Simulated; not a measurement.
A periodic model of molten Ge₁₉Se₃₈Cu: The frame is taken from the liquid, at a set temperature of 1300 K (mean kinetic temperature of the stretch 1236 K), run with the CHGNet potential and a short-range wall. The volume is set by the preparation, not predicted. It is a model cell: composition and starting density were chosen by hand, and all elements were melted together. Levels lie close to the Fermi energy in this frame, and no moments were tried. The stretch lasted under a few ps.

```
CuGe19Se38
1.0
   11.99430     0.00000     0.00000
    0.00000    11.99430     0.00000
    0.00000     0.00000    11.99430
Ge Se Cu
19 38 1
Direct
  0.16098   0.82258   0.70947
  0.54276   0.96232   0.02881
  0.84748   0.02905   0.88613
  0.06394   0.75232   0.40886
  0.70560   0.18786   0.78782
  0.51095   0.43034   0.41870
  0.01532   0.12759   0.34922
  0.40749   0.41323   0.85644
  0.17416   0.37154   0.58665
  0.08029   0.67104   0.15948
  0.12728   0.21074   0.80735
  0.51480   0.12568   0.32297
  0.43275   0.16179   0.62786
  0.77296   0.24544   0.38750
  0.51136   0.66923   0.87178
  0.36534   0.48808   0.15774
  0.71122   0.89177   0.37057
  0.59105   0.88829   0.62674
  0.11324   0.91685   0.00844
  0.16044   0.49300   0.07467
  0.74837   0.97607   0.54015
  0.65326   0.57658   0.35779
  0.63760   0.83974   0.88984
  0.56934   0.62491   0.05935
  0.15878   0.14348   0.06175
  0.04668   0.57559   0.34054
  0.15684   0.57909   0.68990
  0.83233   0.42877   0.40375
  0.05780   0.41967   0.79887
  0.63126   0.68475   0.64306
  0.95775   0.02666   0.68098
  0.39411   0.50011   0.66726
  0.49653   0.80330   0.14228
  0.23491   0.74599   0.54763
  0.97980   0.10980   0.14823
  0.48547   0.92236   0.41507
  0.20374   0.80229   0.19604
  0.38810   0.96806   0.68940
  0.50627   0.19824   0.79922
  0.87832   0.19561   0.67009
  0.81632   0.26603   0.92751
  0.43081   0.17307   0.13498
  0.33128   0.09560   0.36968
  0.64045   0.29087   0.53554
  0.25582   0.87519   0.86900
  0.92094   0.90405   0.30742
  0.32173   0.42831   0.40103
  0.80445   0.38999   0.20789
  0.48950   0.34996   0.06019
  0.90643   0.82528   0.97388
  0.70887   0.03424   0.16617
  0.18134   0.15969   0.62102
  0.30808   0.56731   0.97854
  0.87857   0.66267   0.09052
  0.97160   0.74712   0.57330
  0.04744   0.28967   0.21456
  0.58483   0.43393   0.74601
  0.73809   0.24297   0.09624
```

Computed with PBE-D3(BJ), scalar-relativistic without spin-orbit coupling, PAW (unnamed code default set, large-core Se) (plane waves to 420 eV). Sampling: one k-point at (1/4, 1/4, 1/4); Fermi-Dirac width 0.1 eV; no spin polarisation, though the count of electrons is odd. One k-point is coarse where levels lie close to the Fermi energy, as here: forces can move by some tenths of an eV/Å on a denser mesh.

Question: What static pressure (without the ions' kinetic part) does the frame have on this sampling and cutoff?

Answer: 0.08 GPa

Question: Which atoms bear the largest forces, and how large is the r.m.s. force component?

Answer: Ge10 (3.08 eV/Å along [-0.63, -0.78, -0.04]), Ge13 (2.65 eV/Å along [-0.42, -0.05, -0.91]), Se34 (2.50 eV/Å along [0.79, -0.15, -0.59]), Se39 (2.49 eV/Å along [-0.04, 0.05, 1.00]), Se55 (2.39 eV/Å along [-0.68, 0.02, 0.73]), Ge1 (2.34 eV/Å along [-0.97, -0.06, -0.22]), Se40 (2.33 eV/Å along [-0.03, 0.90, -0.44]), Se53 (2.16 eV/Å along [0.25, 0.73, -0.64]). The r.m.s. component is 0.84 eV/Å.
